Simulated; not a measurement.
# How a calculation on a sheet of TiS2 (3 atoms in the cell) responds to its settings

```yaml
crystal:
  lattice:
    - [3.39088, 0.00000, 0.00000]
    - [-1.69544, 2.93659, 0.00000]
    - [0.00000, 0.00000, 16.78371]
  atoms:
    - { symbol: Ti, position: [0.00000, 0.00000, 0.50000] }
    - { symbol: S, position: [0.33333, 0.66667, 0.58293] }
    - { symbol: S, position: [0.66667, 0.33333, 0.41707] }
```

Base run A: PBE, PAW files, self-consistent single point.

Its settings: basis.ecutwfc = 30.9 Ry; kpoints.mp_grid.grid = 9 9 1; hamiltonian.xc = pbe; hamiltonian.pseudopotentials = {kind: paw} (the program's default PAW files); scf.occupations.method = cold; scf.occupations.width = 0.0073 Ry.

The starting cell was generated: these elements placed on a structure prototype, without a prior relaxation; it need not be a known phase or ordering of this composition. Its lattice was rescaled in the plane by a random factor within 2.5 % of one. Spin polarisation is off, so a magnetic state, if there is one, cannot be reached.

ΔF is the free energy per atom less that of run A. 

Run A gave: largest force (eV/Å) 0.475; TS (meV/atom) 0.7.

Runs:
- B: scf.occupations.method, scf.occupations.width = gaussian, 0.0073 Ry
- C: scf.occupations.method, scf.occupations.width = gaussian, 0.0147 Ry
- D: scf.occupations.method, scf.occupations.width = fermi_dirac, 0.0073 Ry
- E: scf.occupations.method, scf.occupations.width = fermi_dirac, 0.022 Ry
- F: scf.occupations.method, scf.occupations.width = methfessel_paxton, 0.0147 Ry
- G: scf.occupations.method, scf.occupations.width = methfessel_paxton, 0.022 Ry
- H: scf.occupations.method, scf.occupations.width = cold, 0.022 Ry

**Question.** What does run H change against A?

**Answer.** The free energy goes down by 1.7 meV/atom and the largest force goes from 0.475 to 0.485 eV/Å.

**Question.** What does run E change against A?

**Answer.** The free energy goes down by 33.9 meV/atom and the largest force goes from 0.475 to 0.542 eV/Å.

| run | ΔF (meV/atom) | largest force (eV/Å) | TS (meV/atom) |
|---|---|---|---|
| A | 0.00 | 0.475 | 0.7 |
| B | -0.41 | 0.480 | 1.2 |
| C | -1.83 | 0.492 | 3.1 |
| D | -2.8 | 0.495 | 4.9 |
| E | -33.9 | 0.542 | 94.9 |
| F | 0.03 | 0.483 | 0.4 |
| G | 0.10 | 0.491 | -1.4 |
| H | -1.69 | 0.485 | 1.0 |

Keys are those of the program.
